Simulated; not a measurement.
Base system: PtGe (space group Pnma, No. 62; a = 5.735 Å, b = 3.710 Å, c = 6.080 Å).

It is then changed as follows: W takes the place of Pt on all its sites; the structure is relaxed again.

Levels (PAW, earlier PAW set): PBEsol (420 eV, no SOC); r2SCAN (500 eV, without spin-orbit coupling).

The geometry is relaxed with PBEsol.

- PBEsol pressure: 0.0 GPa

Task: What does r2SCAN give at this geometry for the pressure?

Result: The pressure goes from zero to 2.7 GPa.

Single points use the geometry relaxed with PBEsol. Their cutoffs differ, which shifts pressures a little. Stability against distortions was not tested. As relaxed here, WGe is a hypothetical phase, not in the database extracts checked. The final runs are not spin-polarised. WGe changed shape or symmetry markedly on relaxing and may have left the parent's structure type.
